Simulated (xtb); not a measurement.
xtb 6.7.1, GFN2-xTB: Cu(thd)2, charge 0, multiplicity 2, 65 atoms. The geometry is a generated start, not checked to be a minimum at this level.

```yaml
run_flags: --grad
method: GFN2-xTB
"--acc": 1 (default)
"--etemp (K)": 300 (default)
basis_functions: 152
valence_electrons: 161
```

Charge 0 and multiplicity 2 are set for this test and not shown to be the ground state. GFN-xTB has no spin term: --uhf 1 sets the occupations alone.

One run each on 1 thread. Values of broydamp tried: 0.02, 0.05, 0.1, 0.2, 0.4 (default), 0.6, 0.8, 1.

Predict the course of the SCC iterations along this series.

Fewest SCC iterations, within one of each other: 0.2 with 13, 0.4 (default) with 12, 0.6 with 12, 0.8 with 13. The count rises to 19 at 0.02. All converge to one solution.

```json
[
 {"broydamp": "0.02", "SCC iterations": "19", "end": "same solution"},
 {"broydamp": "0.05", "SCC iterations": "17", "end": "same solution"},
 {"broydamp": "0.1", "SCC iterations": "16", "end": "same solution"},
 {"broydamp": "0.2", "SCC iterations": "13", "end": "same solution"},
 {"broydamp": "0.4 (default)", "SCC iterations": "12", "end": "same solution"},
 {"broydamp": "0.6", "SCC iterations": "12", "end": "same solution"},
 {"broydamp": "0.8", "SCC iterations": "13", "end": "same solution"},
 {"broydamp": "1", "SCC iterations": "15", "end": "same solution"}
]
```
